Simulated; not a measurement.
A structure of CdI2 on CdI2 on CdI2 (CdI2 octahedral (1T); facing I atop I, which symmetry holds and which is mostly a maximum against sliding) off equilibrium:

```xyz
9
Lattice="4.2465 0.0000 0.0000 -2.1232 3.6776 0.0000 0.0000 0.0000 34.5200" Properties=species:S:1:pos:R:3 pbc="T T T"
I      2.1232     1.2259     9.0000
Cd     0.0000     0.0000    10.7200
I      0.0000     2.4517    12.4400
I      0.0000     2.4517    15.5400
Cd     0.0000     0.0000    17.2600
I      2.1232     1.2259    18.9800
I      2.1232     1.2259    22.0800
Cd     0.0000     0.0000    23.8000
I      0.0000     2.4517    25.5200
```

All values below come from PBE+D3(BJ) (plane waves to 420 eV, PAW). Spin–orbit coupling is left out. Its k-point mesh 9×9×1, Fermi–Dirac width 0.01 eV. A dipole correction is on.

Question: What forces act on the atoms (eV/Å, in the order given)?

Answer: 
```tsv
atom	Fx	Fy	Fz
I1	0.000	0.000	-0.105
Cd2	0.000	0.000	-0.136
I3	0.000	0.000	-1.657
I4	0.000	0.000	1.636
Cd5	0.000	0.000	0.000
I6	0.000	0.000	-1.636
I7	0.000	0.000	1.657
Cd8	0.000	0.000	0.136
I9	0.000	0.000	0.105
```
